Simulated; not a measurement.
Here is the system:

Host crystal: anatase TiO2, with a band gap (PBE, scalar-relativistic without spin-orbit coupling).

End structure of NH3 on the 1x1 (101) surface of anatase TiO2 (cut with top plane O), one in a 2x1 cell, started at the site 'bridge O-O (span 2.8 Å)':

```
CELL_PARAMETERS angstrom
      7.59752     0.00000     0.00000
      1.89938     5.20899     0.00000
      0.00000     0.00000    28.50000
ATOMIC_POSITIONS crystal
  O  0.14089 0.43645 0.33526
  O  0.64089 0.43645 0.33526
  Ti 0.06428 0.74287 0.36727
  Ti 0.56428 0.74287 0.36727
  O  0.28898 0.84409 0.35911
  O  0.78898 0.84409 0.35911
  O  0.46828 0.12690 0.38395
  O  0.96828 0.12690 0.38395
  Ti 0.19890 0.20438 0.38398
  Ti 0.69890 0.20438 0.38398
  O  0.11103 0.55589 0.41952
  O  0.61103 0.55589 0.41952
  O  0.21927 0.12291 0.45736
  O  0.71927 0.12291 0.45736
  Ti 0.13604 0.45766 0.48916
  Ti 0.63414 0.46131 0.48965
  O  0.36500 0.53959 0.49148
  O  0.86480 0.54164 0.49076
  O  0.04287 0.83083 0.50875
  O  0.54189 0.83028 0.50906
  Ti 0.27188 0.91004 0.51154
  Ti 0.77354 0.90973 0.50972
  O  0.18674 0.24915 0.54241
  O  0.68909 0.24959 0.54243
  O  0.29418 0.81950 0.58240
  O  0.79546 0.81948 0.57956
  Ti 0.20859 0.16643 0.61452
  Ti 0.70623 0.17319 0.61445
  O  0.43675 0.25361 0.61475
  O  0.93865 0.24693 0.61564
  O  0.11358 0.53441 0.64024
  O  0.62064 0.52971 0.64060
  Ti 0.34192 0.62878 0.63732
  Ti 0.84282 0.63265 0.63159
  O  0.26821 0.95154 0.66617
  O  0.76174 0.94032 0.66411
  N  0.37914 0.45087 0.71226
  H  0.50706 0.43100 0.72623
  H  0.27747 0.56133 0.73428
  H  0.36772 0.27215 0.71031
```

Set-up: 40 atoms, 9.4 Å thick at the start under the adsorbate (thin: gaps and levels are the slab's own); mesh 2x3x1; 0.01 eV smearing; dipole correction on; single point; no symmetry held, on the structure that PBE left; no spin, no spin-orbit, no U, no dispersion correction. At the end it is bonded to Ti. In PBE it is, or lies within 0.03 eV of, the lowest of the starts that converged; the order may differ at this level.

A negative adsorption energy means that the adsorbate is more stable on the surface than in its reference.

Problem. Give the adsorption energy against NH3(g) at the same level at the level HSE06, at the PBE geometry.

Solution. -0.88 eV

Problem. What highest filled level below the top vacuum level does HSE06, at the PBE geometry give?

Solution. 6.54 eV

Problem. Give the change of the step from the bottom to the top vacuum level, against the clean slab at the level HSE06, at the PBE geometry.

Solution. -2.02 eV

Problem. Give the gap of the slab on its k-mesh at the level HSE06, at the PBE geometry.

Solution. 4.02 eV
